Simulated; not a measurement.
Consider this model of molten Si$_{24}$O$_{51}$Sc$_{2}$. The frame is taken from the liquid, at a set temperature of 3500 K (mean kinetic temperature of the stretch 3472 K), run with the CHGNet potential and a short-range wall. O atoms were pushed apart under 1.9 Å during the dynamics, to hinder bonds among them. The volume is set by the preparation, not predicted. It is a model cell: composition and starting density were chosen by hand, and all elements were melted together. The stretch lasted under a few ps.

```yaml
crystal:
  lattice:
    - [10.48348, 0.00000, 0.00000]
    - [0.00000, 10.48348, 0.00000]
    - [0.00000, 0.00000, 10.48348]
  atoms:
    - { symbol: Si, position: [0.47958, 0.21122, 0.54471] }
    - { symbol: Si, position: [0.97695, 0.02624, 0.51981] }
    - { symbol: Si, position: [0.88716, 0.61550, 0.33676] }
    - { symbol: Si, position: [0.63425, 0.96482, 0.80598] }
    - { symbol: Si, position: [0.15681, 0.58870, 0.90634] }
    - { symbol: Si, position: [0.84649, 0.45327, 0.59302] }
    - { symbol: Si, position: [0.47502, 0.64778, 0.24752] }
    - { symbol: Si, position: [0.32027, 0.27851, 0.29116] }
    - { symbol: Si, position: [0.16108, 0.01242, 0.28896] }
    - { symbol: Si, position: [0.62460, 0.00779, 0.07529] }
    - { symbol: Si, position: [0.88517, 0.33553, 0.89579] }
    - { symbol: Si, position: [0.14528, 0.39537, 0.49296] }
    - { symbol: Si, position: [0.46104, 0.73907, 0.53141] }
    - { symbol: Si, position: [0.06459, 0.86573, 0.00772] }
    - { symbol: Si, position: [0.59954, 0.77942, 0.95547] }
    - { symbol: Si, position: [0.32469, 0.57416, 0.64826] }
    - { symbol: Si, position: [0.80005, 0.43697, 0.11102] }
    - { symbol: Si, position: [0.34710, 0.03753, 0.77093] }
    - { symbol: Si, position: [0.63926, 0.34102, 0.77700] }
    - { symbol: Si, position: [0.77965, 0.81865, 0.17728] }
    - { symbol: Si, position: [0.72409, 0.14268, 0.53295] }
    - { symbol: Si, position: [0.14690, 0.22951, 0.75397] }
    - { symbol: Si, position: [0.53443, 0.26977, 0.14417] }
    - { symbol: Si, position: [0.41957, 0.48767, 0.91178] }
    - { symbol: O, position: [0.40134, 0.47206, 0.75331] }
    - { symbol: O, position: [0.93031, 0.82632, 0.10127] }
    - { symbol: O, position: [0.63995, 0.82044, 0.77515] }
    - { symbol: O, position: [0.06471, 0.95062, 0.88401] }
    - { symbol: O, position: [0.76307, 0.30980, 0.54904] }
    - { symbol: O, position: [0.80781, 0.52606, 0.43036] }
    - { symbol: O, position: [0.94728, 0.87979, 0.58675] }
    - { symbol: O, position: [0.68653, 0.73349, 0.09893] }
    - { symbol: O, position: [0.49513, 0.04208, 0.81843] }
    - { symbol: O, position: [0.04275, 0.63823, 0.39989] }
    - { symbol: O, position: [0.82024, 0.76246, 0.32634] }
    - { symbol: O, position: [0.41266, 0.25378, 0.39635] }
    - { symbol: O, position: [0.31851, 0.72367, 0.57949] }
    - { symbol: O, position: [0.71990, 0.95817, 0.18026] }
    - { symbol: O, position: [0.71077, 0.00721, 0.93575] }
    - { symbol: O, position: [0.51957, 0.61312, 0.62619] }
    - { symbol: O, position: [0.19097, 0.36207, 0.32398] }
    - { symbol: O, position: [0.49083, 0.76671, 0.38851] }
    - { symbol: O, position: [0.16243, 0.26278, 0.58096] }
    - { symbol: O, position: [0.99442, 0.41606, 0.54383] }
    - { symbol: O, position: [0.19879, 0.64508, 0.74050] }
    - { symbol: O, position: [0.66251, 0.06629, 0.65821] }
    - { symbol: O, position: [0.85279, 0.08722, 0.45647] }
    - { symbol: O, position: [0.76234, 0.47312, 0.71546] }
    - { symbol: O, position: [0.40267, 0.32939, 0.15253] }
    - { symbol: O, position: [0.17258, 0.86042, 0.37775] }
    - { symbol: O, position: [0.12907, 0.73430, 0.94633] }
    - { symbol: O, position: [0.75571, 0.26308, 0.84527] }
    - { symbol: O, position: [0.47404, 0.61683, 0.95495] }
    - { symbol: O, position: [0.59850, 0.57373, 0.25561] }
    - { symbol: O, position: [0.26716, 0.09959, 0.24149] }
    - { symbol: O, position: [0.89849, 0.33209, 0.05493] }
    - { symbol: O, position: [0.03950, 0.04229, 0.37284] }
    - { symbol: O, position: [0.53482, 0.30006, 0.68232] }
    - { symbol: O, position: [0.17697, 0.91719, 0.14928] }
    - { symbol: O, position: [0.36364, 0.16127, 0.63731] }
    - { symbol: O, position: [0.02609, 0.54040, 0.93902] }
    - { symbol: O, position: [0.59650, 0.12882, 0.47381] }
    - { symbol: O, position: [0.54221, 0.11280, 0.14860] }
    - { symbol: O, position: [0.27171, 0.92531, 0.72193] }
    - { symbol: O, position: [0.88100, 0.53926, 0.19765] }
    - { symbol: O, position: [0.66451, 0.33445, 0.14683] }
    - { symbol: O, position: [0.05983, 0.07868, 0.66803] }
    - { symbol: O, position: [0.24529, 0.50699, 0.51833] }
    - { symbol: O, position: [0.52589, 0.90993, 0.01364] }
    - { symbol: O, position: [0.51265, 0.35500, 0.93415] }
    - { symbol: O, position: [0.32370, 0.62897, 0.24654] }
    - { symbol: O, position: [0.76401, 0.47301, 0.96015] }
    - { symbol: O, position: [0.29443, 0.48358, 0.99342] }
    - { symbol: O, position: [0.02670, 0.29175, 0.83028] }
    - { symbol: O, position: [0.24640, 0.13258, 0.84027] }
    - { symbol: Sc, position: [0.20959, 0.67955, 0.41788] }
    - { symbol: Sc, position: [0.10109, 0.87395, 0.73642] }
```

The numbers are results of PBE, scalar-relativistic without spin-orbit coupling (plane waves to 420 eV, PAW), not measurements. Sampling: the zone centre alone; Fermi-Dirac width 0.1 eV; no spin polarisation.

### Question
What static pressure (without the ions' kinetic part) does the frame have on this sampling and cutoff?

### Answer
-28.9 kbar

### Question
Give the forces on the atoms.

### Answer

| atom | Fx | Fy | Fz |
|---|---|---|---|
| Si1 | -1.07 | -0.76 | 1.55 |
| Si2 | 1.89 | -3.26 | 2.63 |
| Si3 | 1.81 | 1.42 | 1.14 |
| Si4 | 0.12 | 7.98 | -3.85 |
| Si5 | 2.87 | 0.19 | -0.68 |
| Si6 | -1.60 | -3.21 | -7.84 |
| Si7 | -2.40 | 0.79 | 2.52 |
| Si8 | -5.43 | -1.54 | -5.30 |
| Si9 | -1.10 | -8.85 | -0.21 |
| Si10 | 1.42 | 1.00 | -1.29 |
| Si11 | -0.06 | 3.57 | 3.76 |
| Si12 | -2.70 | -3.32 | -0.74 |
| Si13 | 4.35 | -3.04 | 1.86 |
| Si14 | 0.47 | -1.77 | 6.57 |
| Si15 | -0.97 | -4.27 | 1.18 |
| Si16 | 1.05 | 0.34 | 3.91 |
| Si17 | -1.07 | 0.14 | -2.41 |
| Si18 | 2.55 | 5.49 | -2.05 |
| Si19 | 2.05 | 2.48 | 2.77 |
| Si20 | 7.34 | -0.28 | 2.35 |
| Si21 | 8.44 | 2.39 | 3.83 |
| Si22 | -1.89 | -5.12 | -4.02 |
| Si23 | 3.01 | -1.66 | -2.91 |
| Si24 | 1.28 | -3.83 | -1.94 |
| O25 | -2.97 | 1.18 | -0.75 |
| O26 | -0.31 | 0.78 | -1.11 |
| O27 | -0.65 | -3.46 | 2.94 |
| O28 | -1.86 | 2.26 | 2.94 |
| O29 | -0.02 | -2.29 | 0.41 |
| O30 | -0.13 | -0.84 | 4.19 |
| O31 | 1.85 | 2.00 | -0.23 |
| O32 | -3.20 | -1.00 | -5.11 |
| O33 | -1.12 | -1.12 | 0.25 |
| O34 | -4.10 | -1.83 | -1.62 |
| O35 | -0.48 | -0.25 | -2.71 |
| O36 | 4.20 | -0.13 | 5.78 |
| O37 | -1.20 | 0.75 | -0.73 |
| O38 | 0.29 | 0.82 | 1.41 |
| O39 | 0.52 | 0.81 | 0.74 |
| O40 | -2.70 | 2.92 | -2.81 |
| O41 | -0.18 | -0.13 | 2.61 |
| O42 | -0.02 | -0.01 | -1.70 |
| O43 | 0.98 | 2.21 | 1.82 |
| O44 | 0.52 | 1.11 | 0.75 |
| O45 | 0.88 | -3.14 | 1.68 |
| O46 | 1.92 | -2.54 | 4.09 |
| O47 | -4.17 | 1.52 | 1.68 |
| O48 | -0.86 | 0.26 | 1.92 |
| O49 | -4.58 | 0.16 | 3.58 |
| O50 | 2.01 | 1.19 | -0.32 |
| O51 | 1.05 | 3.26 | 1.06 |
| O52 | 0.15 | -1.36 | -1.00 |
| O53 | 4.26 | 7.14 | 1.09 |
| O54 | 0.73 | -1.13 | -0.46 |
| O55 | 3.68 | 7.02 | 0.73 |
| O56 | 2.21 | -3.19 | -0.03 |
| O57 | 0.22 | 1.90 | 0.67 |
| O58 | -0.52 | -1.07 | -3.78 |
| O59 | -3.24 | 0.09 | -2.47 |
| O60 | 1.36 | -2.46 | -0.90 |
| O61 | -3.12 | -3.68 | -0.63 |
| O62 | -7.58 | 1.47 | -4.79 |
| O63 | -0.58 | 2.32 | -0.53 |
| O64 | 1.32 | -2.71 | -0.97 |
| O65 | -0.78 | -0.47 | 0.19 |
| O66 | 3.03 | 1.68 | 1.29 |
| O67 | -0.48 | 0.45 | -1.10 |
| O68 | 2.36 | 0.68 | 2.15 |
| O69 | -2.10 | -4.02 | -0.21 |
| O70 | 1.29 | 0.38 | -1.77 |
| O71 | 1.09 | 0.24 | 0.42 |
| O72 | 0.13 | 0.59 | -0.30 |
| O73 | -4.73 | 1.42 | -1.28 |
| O74 | -0.54 | 0.22 | -0.10 |
| O75 | -1.57 | 3.28 | 0.41 |
| Sc76 | -0.42 | 3.43 | -4.05 |
| Sc77 | -2.20 | -1.55 | -4.18 |
(forces in eV/Å)
